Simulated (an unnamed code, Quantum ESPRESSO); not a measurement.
**One structure in several programs: LuB2Ru3 (P6/mmm, 6 atoms in the cell)**

Self-consistent single point.

```yaml
crystal:
  lattice:
    - [5.43879, 0.00000, 0.00000]
    - [-2.71940, 4.71013, 0.00000]
    - [0.00000, 0.00000, 3.01059]
  atoms:
    - { symbol: Lu, position: [0.00000, 0.00000, 0.00000] }
    - { symbol: B, position: [0.66667, 0.33333, 0.00000] }
    - { symbol: B, position: [0.33333, 0.66667, 0.00000] }
    - { symbol: Ru, position: [0.50000, 0.00000, 0.50000] }
    - { symbol: Ru, position: [0.50000, 0.50000, 0.50000] }
    - { symbol: Ru, position: [0.00000, 0.50000, 0.50000] }
```

Shared settings, as the unnamed code writes them: kpoints.mp_grid.grid = 6 6 9; scf.occupations.method = gaussian; scf.occupations.width = 0.272 eV. Potentials and cutoffs stand in the table.

```
code                                                     model  pressure (GPa)   cutoff
----------------  --------------------------------------------  --------------  -------
unnamed                PBEsol, default PAW files made with PBE           -3.53  default
Quantum ESPRESSO  PBEsol, PSlibrary PAW (PBE) pseudopotentials           -4.93    60 Ry
```

On the unnamed code's run: spin-orbit coupling is off. Spin polarisation is off.

The spread over the programs that give each value: pressure within 1.40 GPa. The two runs don't treat the same electrons: Lu's filled 4f shell is among the valence electrons in the unnamed code's run (79 electrons in the cell) and frozen in the core in Quantum ESPRESSO's (65), so the spread isn't one between programs alone.

The unnamed code's pressure is given at a fixed set of plane waves, as the other plane-wave codes print theirs; with its correction for the finite basis it is -3.43 GPa.

The starting cell comes from a database of computed structures (which also holds hypothetical and non-ambient phases and stackings), without a prior relaxation at this level.

Left out of this page: Elk and FLEUR (not drawn, or without a comparable value).

Keys are those of the unnamed code.
